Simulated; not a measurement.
The parent structure is KNbO3 (space group P4mm, No. 99; a = 3.969 Å, c = 4.067 Å).

The change: cell and atoms relaxed at a pressure of 3 GPa.

Levels (PAW): PBEsol (420 eV, without spin-orbit coupling); r2SCAN (500 eV, scalar-relativistic without spin-orbit coupling); HSE06 (420 eV, no spin-orbit coupling).

At the geometry relaxed with PBEsol, these levels gave the following band gaps, in shuffled order: (a) 1.58 eV, (b) 2.03 eV, (c) 2.93 eV.

Problem. Match each gap to its level.

Solution. (a) PBEsol; (b) r2SCAN; (c) HSE06.

Single points use the geometry relaxed with PBEsol. The hybrid gap comes from the SCF mesh plus the semilocal run's edge points and a few special points and is an upper bound. Load acts through the strain it causes; cell and atoms are relaxed under it. Whether these cells are dynamically stable was not tested. This is not the structure that KNbO3 has at room temperature and ambient pressure.
